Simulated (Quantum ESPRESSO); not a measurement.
Quantum ESPRESSO 7.5 runs on several systems. Levels: (1) DFT, PBE, plane waves, SSSP 1.1.2 efficiency PBE; (2) DFT, PBE, plane waves, PseudoDojo 0.5 standard norm-conserving PBE (local tails restored to the Coulomb form). Common settings: task = scf, occupations = smearing, smearing = mv, degauss = 0.02 Ry, tprnfor = true, tstress = false, diagonalization = david (default), mixing_mode = plain (default), mixing_beta = 0.7 (default), mixing_ndim = 8 (default).

One run each, counts alone.

| no. | system | kind | level | k_points | ecutwfc | ecutrho | conv_thr | -nk | cell edges (Å) | k-points computed | bands | electrons | layout | SCF iterations |
|---|---|---|---|---|---|---|---|---|---|---|---|---|---|---|
| 1 | Al(111) slab of 4 layers, 1x1, unrelaxed, 4 atoms | metal, slab or sheet | (1) | 18×18×1 | 45 Ry | 360 Ry | 4e-09 Ry | 8 | 2.9×2.9×23.0, vacuum 16 | 37 | 10 | 12 | 8 ranks | 13 |
| 2 | fcc Cu with 4 Al on Cu sites, atoms displaced (Al4Cu4), unrelaxed at the host's lattice constant, 8 atoms | metal, bulk | (1) | 3×3×3 | 45 Ry | 360 Ry | 8e-09 Ry | 8 | 5.1×5.1×5.1 | 14 | 53 | 88 | 8 ranks | 24 |
| 3 | W(110) slab of 8 layers, 1x1, atoms displaced (W8), unrelaxed, 8 atoms | metal, slab or sheet | (1) | 5×6×1 | 45 Ry | 360 Ry | 8e-09 Ry | 8 | 3.2×2.7×24.7, vacuum 9 | 28 | 67 | 112 | 8 ranks | 33 |
| 4 | fcc Cu, 2 atoms | metal, bulk | (1) | 14×14×14 | 45 Ry | 360 Ry | 2e-09 Ry | 8 | 5.1×2.6×2.6 | 288 | 23 | 38 | 8 ranks | 16 |
| 5 | Al(100) slab of 5 layers, 2x2 (Al20), unrelaxed, 20 atoms | metal, slab or sheet | (2) | 3×3×1 | 40 Ry | 160 Ry | 2e-08 Ry | 1 | 5.7×5.7×20.1, vacuum 12 | 3 | 36 | 60 | 8 ranks | 18 |
| 6 | bcc Mo, atoms displaced (Mo12), 12 atoms | metal, bulk | (1) | 2×3×3 | 45 Ry | 360 Ry | 1.2e-08 Ry | 4 | 8.2×5.5×5.5 | 10 | 101 | 168 | 8 ranks | 20 |
| 7 | Al(100) slab of 13 layers, 1x1, atoms displaced (Al13), unrelaxed, 13 atoms | metal, slab or sheet | (1) | 5×5×1 | 45 Ry | 360 Ry | 1.3e-08 Ry | 8 | 2.9×2.9×36.3, vacuum 12 | 13 | 24 | 39 | 8 ranks | 37 |
| 8 | hcp Ru, atoms displaced (Ru8), 8 atoms | metal, bulk | (1) | 3×3×3 | 45 Ry | 360 Ry | 8e-09 Ry | 8 | 5.4×5.4×4.3 | 14 | 77 | 128 | 8 ranks | 18 |
| 9 | Ru(0001) slab of 6 layers, 1x1 (Ru6), unrelaxed, 6 atoms | metal, slab or sheet | (1) | 9×9×1 | 45 Ry | 360 Ry | 6e-09 Ry | 4 | 2.7×2.7×19.7, vacuum 9 | 12 | 58 | 96 | 8 ranks | 20 |
| 10 | fcc Al with 3 Cu on Al sites, atoms displaced (Cu3Al5), unrelaxed at the host's lattice constant, 8 atoms | metal, bulk | (2) | 3×3×3 | 92 Ry | 368 Ry | 8e-09 Ry | 8 | 5.7×5.7×5.7 | 14 | 43 | 72 | 8 ranks | 13 |

Changes, each made alone in every run:
A. mixing_beta: 0.7 (default) → 0.1

Q: For which of these systems does each change cut the SCF iterations by over a quarter (and by three or more), and for which does it raise them so?

A: 
- A helps for no system and costs for 1, 4, 5, 10; within the bar: 2, 3, 6, 7, 8, 9. Ratios by kind (metal, slab or sheet: 0.76 to 2.2; metal, bulk: 0.79 to 1.4).

```csv
no.,before,A (ratio)
1,13,24 (1.8)
2,24,19 (0.79)
3,33,25 (0.76)
4,16,22 (1.4)
5,18,40 (2.2)
6,20,19 (0.95)
7,37,31 (0.84)
8,18,15 (0.83)
9,20,17 (0.85)
10,13,17 (1.3)
```

Pairs with a ratio agree in their result (bars such as 1.0 meV/atom in energy, 10 meV/Å in forces (largest component)).
